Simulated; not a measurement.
## Response to strain in HfN

Base system: HfN in the rock salt structure (space group Fm-3m, No. 225; a = 4.5257 Å; relaxed with 0.1 eV smearing).

Strains are applied to the cell and any free atomic positions relax.

Computed with r2SCAN, without spin-orbit coupling.

Candidates:
(a) isotropic strain −2.00 %
(b) isotropic strain −0.50 %
(c) isotropic strain −1.00 %
(d) isotropic strain −3.00 %

Notes on the quantities. energy relative to the base: free energy F.

Question: Order them by energy relative to the base, highest first.

Answer: (d) isotropic strain −3.00 % (+91 meV/atom), (a) isotropic strain −2.00 % (+39 meV/atom), (c) isotropic strain −1.00 % (+9.5 meV/atom), (b) isotropic strain −0.50 % (+2.3 meV/atom)

No phonon test of stability was made. The final runs are not spin-polarised. An odd electron count without spin: HfN.
